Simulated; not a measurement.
Adsorption energy and surface dipole of H2 on the 1x1 (111) surface of ScAl3 (cut with top plane 3 Al + Sc), one in a 1x1 cell, started at the site 'top Sc', worked from the runs' numbers; total energies count from the potentials' own zero.

Host crystal: ScAl3, a metal or without a clear band gap (PBE).

Level of theory: PBE with D3(BJ) dispersion (plane waves to 420 eV, PAW).

Set-up: 18 atoms, 7.4 Å thick at the start under the adsorbate (thin: gaps and levels are the slab's own); mesh 6x6x1; 0.1 eV smearing; dipole correction on; 8 atoms held, the rest relaxed; symmetry of the start imposed; no spin, no spin-orbit, no U. At the end it is bonded to Sc. In D3-corrected PBE it is, or lies within 0.03 eV of, the lowest of the starts that converged.

| quantity | value |
|---|---|
| slab with the adsorbate | -15032.582 eV |
| clean slab, same cell and mesh | -15000.452 eV |
| reference, H2(g) | -31.747 eV |
| area of the cell | 29.20 Å² |
| change of the step from the bottom to the top vacuum level | -0.247 eV |

What is the adsorption energy against this reference?

E(slab + adsorbate) − E(slab) − E(reference) = -0.38 eV, so in this state the adsorbate is more stable than in the reference, at a coverage of 3.42 a nm².

What dipole does adsorption add to the slab along the outward normal (Helmholtz relation, ε₀ = 0.005526 e/(V·Å))?

p = −ε₀·A·ΔV = 0.040 e·Å = 0.19 D; its positive end points to the vacuum, which lowers the vacuum level.
